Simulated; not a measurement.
Take Ag in the fcc (Cu type) structure (space group Fm-3m, No. 225; a = 4.148 Å; relaxed with 0.1 eV smearing) as the base. Axes: x, y, z lie along the cube axes.

Level of theory: DFT with PBE, PAW potentials and a 420 eV plane-wave cutoff, no SOC.

Base values:

| Item | Value |
|---|---|
| Shortest interatomic distance | 2.933 Å |

The change: uniaxial strain ε_zz = −1.55 %, all other strain components held at zero; the atoms relax in the strained cell.

### Question
Predict the new stress, shortest interatomic distance and energy relative to the base.

### Answer
The stress (xx, yy, zz, yz, xz, xy; compression positive) comes out as (1.3, 1.3, 1.8, 0.0, 0.0, 0.0) GPa; the shortest interatomic distance shrinks by 0.0226 Å, from 2.933 Å to 2.911 Å; the energy grows by 1.5 meV/atom.

Whether these cells are dynamically stable was not tested.
